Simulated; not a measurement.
Starting structure for Li on the 1x1 (100) surface of monoclinic HfO2 (cut with top plane 2 O), one in a 1x1 cell, started at the site 'over Hf at depth 1.0 Å'.

Host crystal: monoclinic HfO2, with a band gap (PBE, scalar-relativistic without spin-orbit coupling).

```
CELL_PARAMETERS angstrom
      5.21201     0.00000     0.00000
      0.00000     5.35246     0.00000
      0.00000     0.00000    28.50000
ATOMIC_POSITIONS crystal
  O  0.18629 0.86339 0.33630
  O  0.31371 0.36339 0.33630
  Hf 0.07292 0.16028 0.37287
  Hf 0.42708 0.66028 0.37287
  O  0.73895 0.90072 0.39944
  O  0.76105 0.40072 0.39944
  O  0.24321 0.43921 0.42373
  O  0.25679 0.93921 0.42373
  Hf 0.55357 0.17504 0.45058
  Hf 0.94643 0.67504 0.45058
  O  0.66702 0.50181 0.48738
  O  0.83298 0.00181 0.48738
  O  0.16702 0.67450 0.51262
  O  0.33298 0.17450 0.51262
  Hf 0.05357 0.00128 0.54942
  Hf 0.44643 0.50128 0.54942
  O  0.74321 0.73711 0.57627
  O  0.75679 0.23711 0.57627
  O  0.23895 0.27559 0.60056
  O  0.26105 0.77559 0.60056
  Hf 0.57292 0.01603 0.62713
  Hf 0.92708 0.51603 0.62713
  O  0.68629 0.31293 0.66370
  O  0.81371 0.81293 0.66370
  Li 0.57292 0.01603 0.73598
```

These are PBE (plane waves to 420 eV, PAW) values and carry that method's errors.

Set-up: 25 atoms, 9.3 Å thick at the start under the adsorbate (thin: gaps and levels are the slab's own); mesh 4x4x1; 0.01 eV smearing; dipole correction on; 12 atoms held, the rest relaxed; no symmetry held; spin-polarised, no spin-orbit, no U, no dispersion correction. Held atoms (counted from 1): 1, 2, 3, 4, 5, 6, 7, 8, 9, 10, 11, 12.

**Question.** Which atoms move most when this structure relaxes, how far, and what energy is gained?

**Answer.** the energy falls by 1.41 eV. The run ends with a moment of 1.0 μB a cell. At the end it is bonded to 3 Hf + 2 O. In PBE it is, or lies within 0.03 eV of, the lowest of the starts that converged. Moves over a fifth of the largest (Å, atoms counted from 1):

```
atom    Δx     Δy     Δz
----  ----  -----  -----
Li25  2.13   0.00  -1.09
O23   0.49  -0.30   0.14
```

Path of the relaxation:

```csv
step,E − E_final (eV),largest force component (eV/Å)
1,1.412,0.977
3,0.894,0.767
6,0.352,0.446
8,0.192,0.249
11,0.067,0.164
13,0.014,0.240
17,0.001,0.100
19,0.000,0.022
```
